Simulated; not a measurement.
Start from Bi₂Se₃ in the Bi2Te3 type structure (space group R-3m, No. 166).

```yaml
crystal:
  lattice:
    - [2.04075, 1.17823, 9.22135]
    - [-2.04075, 1.17823, 9.22135]
    - [0.00000, -2.35646, 9.22135]
  atoms:
    - { symbol: Bi, position: [0.40186, 0.40186, 0.40186] }
    - { symbol: Bi, position: [0.59814, 0.59814, 0.59814] }
    - { symbol: Se, position: [0.00000, 0.00000, 0.00000] }
    - { symbol: Se, position: [0.20781, 0.20781, 0.20781] }
    - { symbol: Se, position: [0.79219, 0.79219, 0.79219] }
```

The values are results of DFT with PBEsol-D3(BJ), PAW potentials and a 420 eV plane-wave cutoff, no SOC, earlier PAW set, not measurements.

Each stacking is fully relaxed; shifts [u, v] are in units of the layer's in-plane vectors (at 120° in hexagonal layers), while a₁, a₂ are such vectors taken at 60°. In the base each layer is shifted from the one below by −(a₁+a₂)/3; the other stackings are hypothetical.

One change was made to it. Results:

| quantity | base | after |
|---|---|---|
| band gap | zero | 0.40 eV |
| energy relative to the base (σ→0) (to 0.01 eV only: unlike meshes or grids) | 0.00 eV/atom | +0.05 eV/atom |

Question: Which of these changes matches the shifts?
(A) two layers a cell, second shifted by (a₁+a₂)/3, start P-3m1
(B) one layer a cell, next layer shifted by [0, 0], start P-3m1
(C) one layer a cell, next layer shifted by (a₁+a₂)/3, start R-3m
(D) two layers a cell, second turned by 180° and shifted by (a₁+a₂)/3, start P6_3mc

Answer: C, one layer a cell, next layer shifted by (a₁+a₂)/3, start R-3m. This shift, opposite to the base's, puts Se directly over Se between neighbouring layers. For comparison, the band gap in the other runs: two layers a cell, second turned by 180° and shifted by (a₁+a₂)/3, start P6_3mc gives 0.19 eV; one layer a cell, next layer shifted by [0, 0], start P-3m1 gives 0.11 eV; two layers a cell, second shifted by (a₁+a₂)/3, start P-3m1 gives 0.25 eV.

Spin-orbit coupling, missing from the scalar runs, can matter with Bi. Whether these cells are dynamically stable was not tested. The final runs are not spin-polarised. Gaps under 0.05 eV, about the width of the smearing, are given as zero. A zero or small gap of Bi2Se3 can be the functional's error rather than a property of the material.
